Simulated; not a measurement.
Bader charge (e) of the atoms of the slab's upper half, from the top down, for a constructed model of the (111) surface of fcc Rh, a layer of Ga in place of the third plane (bottom of the slab: a bare face, its two planes held).

These are PBE (plane waves to 420 eV, PAW) values and carry that method's errors.

Slab: 6 atoms, 10.8 Å thick at the start with caps and adatoms (thin: gaps and levels are the slab's own); k 16x16x1, smearing 0.1 eV, dipole-corrected; 2 atoms held, the rest relaxed; symmetry of the start imposed; no spin, no spin-orbit, no U. In PBE it lies 0.42 eV a 1x1 cell over the lowest computed structure of the same composition (a layer of Ga in place of the second plane).

**Question.** The atoms and their depths (Å) are Rh6 0.00, Rh5 2.20, Ga4 4.29. Give the Bader charge (e) of each.

**Answer.** Rh6 -0.04, Rh5 -0.19, Ga4 0.47.
